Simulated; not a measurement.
A 97-atom cell of H interstitial in TaN (P-6m2), charge 0, off equilibrium (a step of a relaxation). These are PBE, PAW (plane waves to 420 eV) values and carry that method's errors. 4×4×3 shifted k-points, no spin polarisation. The relaxation began from host sites. No random moves were made, so the site's symmetry is held. Other starts of this defect can end lower.

```
97
Lattice="8.850 0.000 0.000 0.000 10.219 0.000 0.000 0.000 11.591" Properties=species:S:1:pos:R:3 pbc="T T T"
Ta     0.000    -0.017     1.462
Ta     1.489     2.563     1.461
N      0.000     3.424     0.000
N      1.490     0.843     0.000
Ta     0.000    -0.001     4.349
Ta     1.476     2.555     4.349
N      0.000     3.407     2.899
N      1.475     0.851     2.899
Ta     0.000    -0.001     7.242
Ta     1.476     2.555     7.242
N      0.000     3.406     5.795
N      1.475     0.852     5.795
Ta     0.000    -0.017    10.130
Ta     1.489     2.563    10.130
N      0.000     3.407     8.692
N      1.475     0.851     8.692
Ta     0.000     5.117     1.455
Ta     1.476     7.663     1.450
N      0.000     8.515     0.000
N      1.474     5.960     0.000
Ta     0.000     5.110     4.348
Ta     1.476     7.664     4.348
N      0.000     8.513     2.900
N      1.476     5.962     2.898
Ta     0.000     5.110     7.243
Ta     1.476     7.664     7.244
N      0.000     8.515     5.795
N      1.475     5.962     5.795
Ta     0.000     5.117    10.136
Ta     1.476     7.663    10.142
N      0.000     8.513     8.691
N      1.476     5.962     8.693
Ta     2.955    -0.004     1.455
Ta     4.425     2.555     1.450
N      2.950     3.407     0.000
N      4.425     0.849     0.000
Ta     2.950    -0.001     4.348
Ta     4.425     2.554     4.348
N      2.953     3.408     2.900
N      4.425     0.851     2.899
Ta     2.950    -0.001     7.243
Ta     4.425     2.554     7.243
N      2.951     3.407     5.795
N      4.425     0.851     5.795
Ta     2.955    -0.004    10.136
Ta     4.425     2.555    10.141
N      2.953     3.408     8.691
N      4.425     0.851     8.692
Ta     2.951     5.112     1.449
Ta     4.425     7.664     1.450
N      2.950     8.518     0.000
N      4.425     5.963     0.000
Ta     2.950     5.110     4.347
Ta     4.425     7.664     4.347
N      2.950     8.515     2.898
N      4.425     5.962     2.898
Ta     2.950     5.110     7.244
Ta     4.425     7.664     7.244
N      2.950     8.516     5.795
N      4.425     5.961     5.795
Ta     2.951     5.112    10.142
Ta     4.425     7.664    10.142
N      2.950     8.515     8.693
N      4.425     5.962     8.693
Ta     5.895    -0.004     1.455
Ta     7.361     2.563     1.461
N      5.900     3.407     0.000
N      7.360     0.843     0.000
Ta     5.900    -0.001     4.348
Ta     7.374     2.555     4.349
N      5.897     3.408     2.900
N      7.375     0.851     2.899
Ta     5.900    -0.001     7.243
Ta     7.374     2.555     7.242
N      5.899     3.407     5.795
N      7.375     0.852     5.795
Ta     5.895    -0.004    10.136
Ta     7.361     2.563    10.130
N      5.897     3.408     8.691
N      7.375     0.851     8.692
Ta     5.899     5.112     1.449
Ta     7.374     7.663     1.450
N      5.900     8.518     0.000
N      7.377     5.960     0.000
Ta     5.900     5.110     4.347
Ta     7.375     7.664     4.348
N      5.900     8.515     2.898
N      7.374     5.962     2.898
Ta     5.900     5.110     7.244
Ta     7.375     7.664     7.244
N      5.900     8.516     5.795
N      7.375     5.962     5.795
Ta     5.899     5.112    10.142
Ta     7.374     7.663    10.142
N      5.900     8.515     8.693
N      7.374     5.962     8.693
H      0.000     1.703     0.000
```

Which atoms (counted from 1) feel the largest forces, and how much energy is released by the end of this relaxation?


```
atom     Fx     Fy    Fz  size (eV/Å)
----  -----  -----  ----  -----------
N4     0.17  -0.10  0.00         0.19
N68   -0.17  -0.10  0.00         0.19
N3     0.00   0.19  0.00         0.19
```
Relaxation lowers the energy by 0.007 eV.
